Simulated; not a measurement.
Start from MoSi2 (space group I4/mmm, No. 139; a = 3.217 Å, c = 7.875 Å; relaxed with 0.1 eV smearing). Axes: x, y, z lie along a, b, c of the conventional cell.

The values are results of PBE, spin-orbit coupling left out, not measurements.

Strains are applied to the cell and any free atomic positions relax.

One change was made to it. Results:

The pressure (mean of the normal stresses, compression positive) goes from zero to 1.0 GPa; the energy increases by 0.4 meV/atom; the shortest interatomic distance stays essentially unchanged (2.597 Å against 2.598 Å).

What was done to the base?
A. uniaxial strain ε_xx = −1.00 %
B. uniaxial strain ε_xx = +3.00 %
C. uniaxial strain ε_xx = −0.50 %
D. uniaxial strain ε_xx = +2.50 %
E. uniaxial strain ε_xx = +0.50 %

C, uniaxial strain ε_xx = −0.50 %. For comparison, the pressure in the other runs: uniaxial strain ε_xx = +3.00 % gives -5.4 GPa; uniaxial strain ε_xx = +2.50 % gives -4.5 GPa; uniaxial strain ε_xx = +0.50 % gives -1.0 GPa; uniaxial strain ε_xx = −1.00 % gives 2.0 GPa.

Stability against distortions was not tested. All final runs are without spin polarisation.
